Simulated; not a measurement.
```
CELL_PARAMETERS angstrom
      4.21187     0.00000     0.00000
     -2.10593     3.64758     0.00000
      0.00000     0.00000    72.31418
ATOMIC_POSITIONS crystal
  In 0.00000 0.00000 0.00000
  P  0.00000 0.00000 0.03579
  In 0.66667 0.33333 0.04767
  P  0.66667 0.33333 0.08334
  In 0.33333 0.66667 0.09524
  P  0.33333 0.66667 0.13093
  In 0.00000 0.00000 0.14283
  P  0.00000 0.00000 0.17850
  In 0.66667 0.33333 0.19046
  P  0.66667 0.33333 0.22625
  In 0.00000 0.00000 0.23813
  P  0.00000 0.00000 0.27380
  In 0.33333 0.66667 0.28570
  P  0.33333 0.66667 0.32137
  In 0.66667 0.33333 0.33333
  P  0.66667 0.33333 0.36912
  In 0.33333 0.66667 0.38100
  P  0.33333 0.66667 0.41667
  In 0.00000 0.00000 0.42857
  P  0.00000 0.00000 0.46426
  In 0.66667 0.33333 0.47616
  P  0.66667 0.33333 0.51183
  In 0.33333 0.66667 0.52380
  P  0.33333 0.66667 0.55958
  In 0.66667 0.33333 0.57146
  P  0.66667 0.33333 0.60713
  In 0.00000 0.00000 0.61903
  P  0.00000 0.00000 0.65470
  In 0.33333 0.66667 0.66667
  P  0.33333 0.66667 0.70245
  In 0.00000 0.00000 0.71433
  P  0.00000 0.00000 0.75001
  In 0.66667 0.33333 0.76191
  P  0.66667 0.33333 0.79759
  In 0.33333 0.66667 0.80949
  P  0.33333 0.66667 0.84517
  In 0.00000 0.00000 0.85713
  P  0.00000 0.00000 0.89291
  In 0.33333 0.66667 0.90480
  P  0.33333 0.66667 0.94047
  In 0.66667 0.33333 0.95237
  P  0.66667 0.33333 0.98804
```

Method: PBE (plane waves to 420 eV, PAW). No spin–orbit coupling; PBE gaps are too small against experiment. Its k-point mesh 9×9×1, Fermi–Dirac width 0.01 eV.

Problem. Which polytype is this, and how does it compare with the cubic form?

Solution. InP 21R (hccchcc), stacking ACBACABCBACBCABACBABC, hexagonality 29 %, space group R3m (a stacking that need not occur in nature); +1.5 meV/atom against 3C, layer spacing over a = 0.8176 (ideal 0.8165).
